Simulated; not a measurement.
Consider interstitial O in wurtzite ZnO, charge state -2. These are PBE, PAW (plane waves to 420 eV) values and carry that method's errors.

72-site cell at the relaxed PBE lattice, one k-point at (0.125, 0.250, 0.250), smearing 0.01 eV, spin-restricted, no finite-size correction. Static, classical nuclei. The charge state is imposed; whether it is stable for some Fermi level was not computed. Sites that were not tried may lie lower. The start lies 0.22 eV above the lowest site run (PBE) and is barely a minimum: another path leaves it over only about 0.005 eV, so the barrier asked for here is that of one given path, not what holds the atom in place.

Barriers: single points on a 2×2×2 k-point mesh shifted by half a step along c at the bands' geometries.

Relaxed starting cell (atoms counted from 1):

```yaml
crystal:
  lattice:
    - [9.83847, 0.00000, 0.00000]
    - [-4.91923, 8.52036, 0.00000]
    - [0.00000, 0.00000, 10.58758]
  atoms:
    - { symbol: Zn, position: [0.21002, 0.10449, 0.23968] }
    - { symbol: Zn, position: [0.22375, 0.11092, 0.74077] }
    - { symbol: Zn, position: [0.22869, 0.45718, 0.25934] }
    - { symbol: Zn, position: [0.21936, 0.43817, 0.75502] }
    - { symbol: Zn, position: [0.22961, 0.76984, 0.25949] }
    - { symbol: Zn, position: [0.21937, 0.77961, 0.75457] }
    - { symbol: Zn, position: [0.55532, 0.11023, 0.24677] }
    - { symbol: Zn, position: [0.55695, 0.11338, 0.75091] }
    - { symbol: Zn, position: [0.55606, 0.44512, 0.24650] }
    - { symbol: Zn, position: [0.55721, 0.44247, 0.75091] }
    - { symbol: Zn, position: [0.54040, 0.76977, 0.25983] }
    - { symbol: Zn, position: [0.56096, 0.77969, 0.75454] }
    - { symbol: Zn, position: [0.89464, 0.10426, 0.23980] }
    - { symbol: Zn, position: [0.88786, 0.11088, 0.74098] }
    - { symbol: Zn, position: [0.88936, 0.44489, 0.24654] }
    - { symbol: Zn, position: [0.88582, 0.44245, 0.75085] }
    - { symbol: Zn, position: [0.89676, 0.79305, 0.23766] }
    - { symbol: Zn, position: [0.88812, 0.77538, 0.73962] }
    - { symbol: Zn, position: [0.11102, 0.22257, 0.49179] }
    - { symbol: Zn, position: [0.10318, 0.20675, 0.00431] }
    - { symbol: Zn, position: [0.10840, 0.55432, 0.50826] }
    - { symbol: Zn, position: [0.11163, 0.55545, 0.00011] }
    - { symbol: Zn, position: [0.11145, 0.88891, 0.49049] }
    - { symbol: Zn, position: [0.10398, 0.89500, 0.00299] }
    - { symbol: Zn, position: [0.44397, 0.22251, 0.49388] }
    - { symbol: Zn, position: [0.44432, 0.22232, 0.99923] }
    - { symbol: Zn, position: [0.44539, 0.55422, 0.50835] }
    - { symbol: Zn, position: [0.44344, 0.55551, 0.00017] }
    - { symbol: Zn, position: [0.44565, 0.89187, 0.50844] }
    - { symbol: Zn, position: [0.44392, 0.88806, 0.00017] }
    - { symbol: Zn, position: [0.77799, 0.22248, 0.49406] }
    - { symbol: Zn, position: [0.77747, 0.22226, 0.99902] }
    - { symbol: Zn, position: [0.77841, 0.55726, 0.49304] }
    - { symbol: Zn, position: [0.77750, 0.55534, 0.99898] }
    - { symbol: Zn, position: [0.77707, 0.88888, 0.49057] }
    - { symbol: Zn, position: [0.79068, 0.89483, 0.00334] }
    - { symbol: O, position: [0.22315, 0.11205, 0.43646] }
    - { symbol: O, position: [0.23838, 0.11924, 0.92314] }
    - { symbol: O, position: [0.22514, 0.45063, 0.44876] }
    - { symbol: O, position: [0.21875, 0.43782, 0.94364] }
    - { symbol: O, position: [0.22554, 0.77440, 0.44894] }
    - { symbol: O, position: [0.21918, 0.78016, 0.94349] }
    - { symbol: O, position: [0.55443, 0.10919, 0.43718] }
    - { symbol: O, position: [0.55497, 0.11036, 0.93940] }
    - { symbol: O, position: [0.55456, 0.44586, 0.43681] }
    - { symbol: O, position: [0.55501, 0.44446, 0.93935] }
    - { symbol: O, position: [0.54849, 0.77436, 0.44925] }
    - { symbol: O, position: [0.56105, 0.78028, 0.94345] }
    - { symbol: O, position: [0.88846, 0.11207, 0.43661] }
    - { symbol: O, position: [0.88050, 0.11894, 0.92339] }
    - { symbol: O, position: [0.89098, 0.44579, 0.43688] }
    - { symbol: O, position: [0.88919, 0.44442, 0.93931] }
    - { symbol: O, position: [0.88885, 0.77791, 0.43557] }
    - { symbol: O, position: [0.88004, 0.76028, 0.92168] }
    - { symbol: O, position: [0.12267, 0.24490, 0.20865] }
    - { symbol: O, position: [0.11155, 0.22272, 0.68241] }
    - { symbol: O, position: [0.11121, 0.55498, 0.18927] }
    - { symbol: O, position: [0.11082, 0.55479, 0.69674] }
    - { symbol: O, position: [0.12473, 0.87741, 0.21021] }
    - { symbol: O, position: [0.11204, 0.88781, 0.68142] }
    - { symbol: O, position: [0.44361, 0.22182, 0.18869] }
    - { symbol: O, position: [0.44894, 0.22403, 0.68257] }
    - { symbol: O, position: [0.44396, 0.55499, 0.18934] }
    - { symbol: O, position: [0.44437, 0.55478, 0.69681] }
    - { symbol: O, position: [0.44454, 0.88872, 0.18917] }
    - { symbol: O, position: [0.44452, 0.88861, 0.69690] }
    - { symbol: O, position: [0.77847, 0.22174, 0.18853] }
    - { symbol: O, position: [0.77551, 0.22393, 0.68275] }
    - { symbol: O, position: [0.77931, 0.55811, 0.18847] }
    - { symbol: O, position: [0.77540, 0.55037, 0.68178] }
    - { symbol: O, position: [0.75270, 0.87685, 0.21050] }
    - { symbol: O, position: [0.77639, 0.88782, 0.68159] }
    - { symbol: O, position: [0.99830, 0.99674, 0.08418] }
```
Cell charge -2.

End state 1 differs by these moves (Å; atoms that move under 0.15 Å are left out):

```json
[
 {"atom": "3", "element": "Zn", "Δx": "0.03", "Δy": "-0.13", "Δz": "-0.09"},
 {"atom": "5", "element": "Zn", "Δx": "-0.09", "Δy": "0.04", "Δz": "-0.12"},
 {"atom": "6", "element": "Zn", "Δx": "-0.19", "Δy": "-0.06", "Δz": "0.06"},
 {"atom": "13", "element": "Zn", "Δx": "-0.09", "Δy": "0.11", "Δz": "0.23"},
 {"atom": "16", "element": "Zn", "Δx": "-0.07", "Δy": "0.22", "Δz": "0.10"},
 {"atom": "17", "element": "Zn", "Δx": "-0.04", "Δy": "-0.12", "Δz": "-0.11"},
 {"atom": "18", "element": "Zn", "Δx": "0.02", "Δy": "0.00", "Δz": "-0.16"},
 {"atom": "24", "element": "Zn", "Δx": "0.08", "Δy": "-0.22", "Δz": "-0.12"},
 {"atom": "31", "element": "Zn", "Δx": "-0.04", "Δy": "0.05", "Δz": "0.16"},
 {"atom": "34", "element": "Zn", "Δx": "0.13", "Δy": "0.10", "Δz": "-0.08"},
 {"atom": "36", "element": "Zn", "Δx": "-0.25", "Δy": "0.03", "Δz": "0.14"},
 {"atom": "38", "element": "O", "Δx": "-0.10", "Δy": "-0.14", "Δz": "0.16"},
 {"atom": "42", "element": "O", "Δx": "0.20", "Δy": "-0.03", "Δz": "0.08"},
 {"atom": "50", "element": "O", "Δx": "0.13", "Δy": "-0.08", "Δz": "0.18"},
 {"atom": "52", "element": "O", "Δx": "0.08", "Δy": "-0.15", "Δz": "0.13"},
 {"atom": "54", "element": "O", "Δx": "1.22", "Δy": "-0.57", "Δz": "-0.81"},
 {"atom": "55", "element": "O", "Δx": "-0.01", "Δy": "-0.21", "Δz": "-0.20"},
 {"atom": "59", "element": "O", "Δx": "-0.09", "Δy": "0.11", "Δz": "-0.16"},
 {"atom": "60", "element": "O", "Δx": "0.01", "Δy": "0.15", "Δz": "-0.17"},
 {"atom": "68", "element": "O", "Δx": "0.00", "Δy": "0.05", "Δz": "0.15"},
 {"atom": "70", "element": "O", "Δx": "-0.12", "Δy": "-0.06", "Δz": "-0.18"},
 {"atom": "71", "element": "O", "Δx": "0.02", "Δy": "0.19", "Δz": "-0.01"},
 {"atom": "73", "element": "O", "Δx": "-0.17", "Δy": "-1.77", "Δz": "-0.55"}
]
```

Estimate the forward and backward barriers to end state 1 that PBE, PAW returns for this input.

forward 0.33 eV, backward 0.55 eV; at the saddle point atom 73 has neighbours Zn at 1.84, Zn at 1.89, Zn at 2.03 Å. The saddle point's order was not checked.
